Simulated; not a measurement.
Mg3SiO (model structure, started from the Mg3SbN type, Pm-3m, No. 221, 5 atoms in the cell) was calculated with HSE06 (plane waves, PAW).

Run with plane-wave cutoff 460 eV, 6×6×6 k mesh, Fermi–Dirac smearing 0.05 eV, scalar-relativistic PAW data made under PBE.

The cell is the one relaxed with PBEsol. Conventional cell: a = 4.1895 Å, b = 4.1895 Å, c = 4.1895 Å, α = 90.00°, β = 90.00°, γ = 90.00°.

```yaml
crystal:
  lattice:
    - [4.18946, 0.00000, 0.00000]
    - [0.00000, 4.18946, 0.00000]
    - [0.00000, 0.00000, 4.18946]
  atoms:
    - { symbol: Mg, position: [0.00000, 0.50000, 0.50000] }
    - { symbol: Mg, position: [0.50000, 0.00000, 0.50000] }
    - { symbol: Mg, position: [0.50000, 0.50000, 0.00000] }
    - { symbol: Si, position: [0.00000, 0.00000, 0.00000] }
    - { symbol: O, position: [0.50000, 0.50000, 0.50000] }
```

List the 11 lowest band energies at Γ above −25 eV (eV, relative to the valence band maximum), grouping those that round alike.

At Γ: -22.82, -10.08, -7.39 (×3), -0.63 (×3), 0.98 (×2), 2.54.

Note: PBE has no gap here, and a hybrid on a coarse mesh can open a false one; the run warned that its exchange threshold was loose for the stress; the relaxation could raise the start's symmetry but not lower it, so the cell can be a saddle point; cell and atoms aren't relaxed at this level (pressure -0.4 GPa).

A model structure was made by putting elements into a prototype or built by hand; it is no filed structure, need not be a known phase, and can be a saddle point held by its symmetry.
